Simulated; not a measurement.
Cell and atoms of liquid or glassy (it is in mid-quench) Si30O18: The frame is taken from the quench, at a set temperature of 2247 K (mean kinetic temperature of the ramp that ends there 2503 K), run with the CHGNet potential and a short-range wall. O atoms were pushed apart under 1.9 Å during the dynamics, to hinder bonds among them. The volume is set by the preparation, not predicted. It is a model cell: composition and starting density were chosen by hand, and all elements were melted together. Formal charges leave 84 electrons over. Levels lie close to the Fermi energy in this frame, and no moments were tried. The stretch lasted under a few ps.

```
O3Si5
1.0
    9.48498     0.00000     0.00000
    0.00000     9.48498     0.00000
    0.00000     0.00000     9.48498
Si O
30 18
Cartesian
  8.64663   5.64427   2.80586
  2.79096   3.73042   1.37303
  1.08742   6.56240   5.46312
  6.56421   7.52828   6.91624
  8.57370   1.61322   0.99706
  5.54610   7.62895   9.06494
  4.18521   9.44211   0.67706
  6.65444   7.88714   2.83720
  4.06930   6.89781   1.55716
  6.35813   1.54710   2.70476
  5.09178   7.43495   4.55568
  3.78346   0.32664   2.96228
  1.64709   7.40023   8.74316
  0.15510   4.04879   6.47816
  1.69699   2.21975   5.17796
  1.22967   5.46443   1.53274
  2.07601   5.44831   7.52197
  7.22755   5.48798   6.72658
  3.45232   2.97894   8.79542
  7.41207   4.37232   3.77416
  3.93437   8.02860   7.31900
  5.46499   5.04945   4.97219
  8.17701   5.04531   9.10695
  6.23596   3.60493   9.40489
  0.60008   9.27800   6.43512
  4.79286   2.99330   5.14134
  8.20253   1.38419   7.96833
  2.76684   1.01796   8.60681
  6.92720   0.49705   5.65513
  1.01600   8.80200   2.38843
  2.34759   7.23303   0.93586
  8.06027   3.35529   8.67779
  6.31058   1.21892   4.38758
  0.34654   6.34047   4.06964
  6.69970   5.61724   0.07737
  0.53542   7.90876   5.79609
  7.64346   0.74917   0.04000
  0.15751   6.04164   0.21890
  3.10796   2.92880   5.03872
  8.60420   0.55819   5.75673
  7.90536   7.02194   2.51702
  7.68714   2.10950   2.26609
  6.89387   9.41343   2.30347
  0.39357   0.83025   1.95439
  4.97279   3.37104   8.28427
  6.73317   1.39685   7.01668
  4.05068   5.27400   1.94591
  2.00002   0.49356   5.80422
```

Method: PBE, scalar-relativistic without spin-orbit coupling (plane waves to 420 eV, PAW). Sampling: the zone centre alone; Fermi-Dirac width 0.1 eV; no spin polarisation. One k-point is coarse where levels lie close to the Fermi energy, as here: forces can move by some tenths of an eV/Å on a denser mesh.

### Question
What static pressure (without the ions' kinetic part) does the frame have on this sampling and cutoff?

### Answer
2.06 GPa

### Question
Give the DFT forces beside those of the CHGNet potential, and the mean absolute difference of the components.

### Answer

```
atom     Fx     Fy     Fz  Fx CHGNet  Fy CHGNet  Fz CHGNet
----  -----  -----  -----  ---------  ---------  ---------
Si1    5.91   1.85  -0.39       4.59       0.62       0.82
Si2    0.74   1.33   1.12       0.99       1.83       1.34
Si3    2.15  -6.10  -0.62       2.27      -4.83      -0.41
Si4   -1.55   3.44  -0.95      -1.22       2.16      -0.73
Si5    4.20  -0.10   2.42       3.48      -0.90       1.79
Si6   -0.73   0.23   1.14      -0.63       0.40       0.19
Si7    0.28   0.92  -1.04       0.47       0.30      -0.40
Si8   -3.05   1.61  -0.50      -1.69       1.59       0.06
Si9    1.00  -0.97   0.11      -0.37      -0.77      -0.30
Si10  -5.82  -3.38   2.20      -4.39      -3.32       1.40
Si11  -1.22   0.82   0.19       0.18      -0.34       0.87
Si12  -0.32  -0.67   0.14      -0.25      -0.45      -0.44
Si13   0.24   0.89  -0.26       0.48      -0.14       0.61
Si14   0.15   0.15   0.14       0.97       0.64      -0.31
Si15  -1.57  -1.73   0.46      -0.95      -1.25       0.58
Si16  -1.71   0.05  -0.67      -1.01       0.44      -0.71
Si17   0.02  -1.51  -1.13      -0.27      -0.49      -0.75
Si18   1.33  -2.36  -1.34       0.76      -1.57      -1.12
Si19   0.59   3.40  -0.46       0.03       2.41      -0.43
Si20  -3.32  -3.78   3.73      -2.34      -1.73       2.11
Si21  -0.27   0.13   0.15       0.14      -0.16       0.31
Si22   1.51   2.74  -0.06       1.91       2.17      -0.06
Si23   2.37   2.07  -1.21       1.06       0.58      -2.23
Si24  -1.98  -0.30   1.16      -0.26       0.76       0.14
Si25  -1.16   5.98   2.70      -0.43       4.61       1.21
Si26  -1.34  -1.89   0.30      -0.96      -1.29       0.56
Si27   0.00  -0.30  -0.51      -0.94      -0.09       0.45
Si28  -1.16  -3.99  -0.51      -0.68      -3.02      -0.08
Si29   2.05  -1.69   1.99       1.04      -1.28       2.25
Si30   0.44   2.13  -0.09      -0.21       1.97       0.33
O31    0.06  -1.12  -0.33      -0.55      -1.46      -0.49
O32   -1.03   0.77   0.74      -1.72       0.66       1.24
O33    0.51   0.12  -0.52       0.12       1.19      -1.13
O34   -0.74  -1.34  -1.19      -1.58      -1.50      -2.53
O35    0.23  -1.98   0.56       0.13      -1.97       0.74
O36   -2.20   1.18  -0.09      -1.91       1.13       0.20
O37   -0.46  -0.50  -2.75       0.20       0.04      -1.68
O38   -1.29  -1.30  -1.12      -0.68      -0.94       0.30
O39    1.39   0.73   0.06       0.97       0.17      -0.10
O40    1.46  -1.10  -1.07       1.66      -0.71      -1.04
O41    1.20   1.12  -1.30       0.39       0.67      -0.80
O42    4.82   3.35  -1.19       3.73       2.97      -0.51
O43   -0.35  -1.25   0.62      -0.74      -0.58       0.52
O44   -0.85  -1.15  -0.98      -1.08      -0.55      -1.26
O45    1.44   0.88  -0.11       1.67       0.78       0.29
O46    0.44   0.57   1.64       0.20       0.25       0.83
O47   -0.91  -0.23  -0.64      -1.09      -0.72      -1.16
O48   -1.49   2.27  -0.53      -1.48       1.71      -0.45
```
(forces in eV/Å)
Mean absolute difference 0.587 eV/Å against an r.m.s. DFT component of 1.82 eV/Å.
